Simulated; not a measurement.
**bcc Mo (0 0 1) on rock-salt MgO (0 0 1) (film strained to the substrate, faces as cut)**

A periodic stack without vacuum, bcc Mo (0 0 1) on rock-salt MgO (0 0 1) (film strained to the substrate, faces as cut): substrate slab Mg8O8, film Mo6, surface cells [[1, 0], [1, 1]] and [[0, 1], [-1, 0]], film strained by -4.8 and -4.8 %, faces MgO/MgO and Mo/Mo as cut (like faces can put a slab off its formula).

The start was prepared with a machine-learned potential, and the result is one local minimum, with the in-plane cell held and forces under 0.04 eV/Å; the film can end far from its bulk form.

Calculation: PBE (plane waves to 420 eV, PAW). Spin–orbit coupling is left out; the runs are not spin-polarised; PBE gaps are too small against experiment. Its k-point mesh 10×10×1, Fermi–Dirac width 0.05 eV.

The interface area is 9.0 Å² and the period comes out as 27.44 Å. The gaps between the outermost planes at the two interfaces is 2.21 and 2.21 Å and the Mg–Mo contacts across the interfaces within 1.22 times the sum of covalent radii is 8, mean 3.07 Å. The Mo–O contacts across the interfaces within 1.22 times the sum of covalent radii is 2, mean 2.28 Å.

```
Mg4Mo3O4
1.0
    3.00784     0.00010    -0.00047
   -0.00009     3.00765    -0.02602
   -0.00503     0.24282    27.43998
Mg O Mo
8 8 6
Direct
  0.88658   0.99378   0.11619
  0.38586   0.49389   0.03694
  0.88718   0.99364   0.27122
  0.38686   0.49370   0.19355
  0.88748   0.99358   0.42642
  0.38741   0.49360   0.34882
  0.88703   0.99360   0.58307
  0.38745   0.49358   0.50375
  0.38641   0.49379   0.11578
  0.88587   0.99389   0.03936
  0.38711   0.49365   0.27112
  0.88685   0.99371   0.19355
  0.38738   0.49360   0.42628
  0.88731   0.99361   0.34873
  0.38699   0.49360   0.58059
  0.88729   0.99357   0.50409
  0.88445   0.99414   0.71958
  0.38618   0.49383   0.66358
  0.88422   0.99419   0.83949
  0.38425   0.49428   0.78058
  0.88530   0.99397   0.95647
  0.38454   0.49417   0.90052
```
